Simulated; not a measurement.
Here is the system:

```yaml
crystal:
  lattice:
    - [4.04464, 0.00000, 0.00000]
    - [0.00000, 4.04464, 0.00000]
    - [2.02232, -2.02232, 2.81883]
  atoms:
    - { symbol: As, position: [0.25000, 0.25000, 0.50000] }
    - { symbol: Al, position: [0.00000, 0.00000, 0.00000] }
```

No spin polarisation.

Calculations: r2SCAN, no SOC. k-mesh 10×10×10 (Γ-centred); smearing 0.05 eV (Fermi–Dirac).

**Question.** Predict the valence-band top at Γ, smallest direct gap and band gap.

**Answer.** 
- Valence-band top at Γ (three highest levels, from the VBM): 0.00, -0.07, -0.07 eV
- Smallest direct gap: 2.52 eV
- Band gap: 1.73 eV

The cells carry an imposed strain or load. Whether these cells are dynamically stable was not tested. The cell was made from AlAs in the zinc blende structure (space group F-43m, No. 216) by this change: biaxial strain +0.74 %, plane normal [001], relaxed out of plane.
